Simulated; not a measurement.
## InP: response to strain

Consider InP in the zinc blende structure (space group F-43m, No. 216; a = 5.827 Å). Axes: x, y, z lie along the cube axes.

Strains are applied to the cell and any free atomic positions relax; under biaxial strain the out-of-plane vector relaxes too.

The values are results of an electronic-structure code, LDA, PAW, cutoff 420 eV, spin-orbit coupling left out, not measurements.

Candidates:
(a) biaxial strain −2.50 %, plane normal [001], relaxed out of plane
(b) biaxial strain −1.50 %, plane normal [001], relaxed out of plane
(c) biaxial strain +0.50 %, plane normal [001], relaxed out of plane
(d) biaxial strain −1.00 %, plane normal [001], relaxed out of plane
(e) biaxial strain −2.00 %, plane normal [001], relaxed out of plane

**Question.** Order them by out-of-plane strain, highest first.

**Answer.** (a) biaxial strain −2.50 %, plane normal [001], relaxed out of plane (+2.75 %), (e) biaxial strain −2.00 %, plane normal [001], relaxed out of plane (+2.22 %), (b) biaxial strain −1.50 %, plane normal [001], relaxed out of plane (+1.67 %), (d) biaxial strain −1.00 %, plane normal [001], relaxed out of plane (+1.11 %), (c) biaxial strain +0.50 %, plane normal [001], relaxed out of plane (-0.56 %)

Stability against distortions was not tested.
